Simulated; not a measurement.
## A computed series for HgSe: response to strain

Start from HgSe in the zinc blende structure (space group F-43m, No. 216).

```
CELL_PARAMETERS angstrom
      0.00000     3.12999     3.12999
      3.12999     0.00000     3.12999
      3.12999     3.12999     0.00000
ATOMIC_POSITIONS crystal
  Hg 0.00000 0.00000 0.00000
  Se 0.75000 0.75000 0.75000
```

Cartesian axes are those of the cell as printed.

Strains are applied to the cell and any free atomic positions relax.

Method: PBE (plane waves to 420 eV, PAW, no spin-orbit coupling).

Notes on the quantities. energy relative to the base: free energy F; pressure: mean of the normal stresses, compression positive.

| change | energy relative to the base | shortest interatomic distance | pressure |
|---|---|---|---|
| base | 0 meV/atom | 2.711 Å | 0.0 GPa |
| uniaxial strain ε_zz = −2.00 % | +2.0 meV/atom | 2.693 Å | (withheld) |
| uniaxial strain ε_zz = −1.50 % | +1.1 meV/atom | 2.697 Å | 0.7 GPa |
| uniaxial strain ε_zz = −1.00 % | +0.5 meV/atom | 2.702 Å | 0.4 GPa |
| uniaxial strain ε_zz = −0.50 % | +0.1 meV/atom | 2.706 Å | (withheld) |
| uniaxial strain ε_zz = +1.00 % | +0.5 meV/atom | 2.720 Å | -0.4 GPa |
| uniaxial strain ε_zz = +1.50 % | +1.1 meV/atom | 2.724 Å | -0.6 GPa |
| uniaxial strain ε_zz = +2.00 % | +2.0 meV/atom | (withheld) | -0.8 GPa |
| uniaxial strain ε_zz = +2.50 % | +3.1 meV/atom | 2.733 Å | -1.0 GPa |
| uniaxial strain ε_zz = +3.00 % | +4.4 meV/atom | 2.738 Å | -1.2 GPa |

Problem. Complete the table.

Solution. 
- uniaxial strain ε_zz = −2.00 %, pressure: 0.9 GPa
- uniaxial strain ε_zz = −0.50 %, pressure: 0.2 GPa
- uniaxial strain ε_zz = +2.00 %, shortest interatomic distance: 2.729 Å

Stability against distortions was not tested. All final runs are without spin polarisation.

The program is an electronic-structure code.
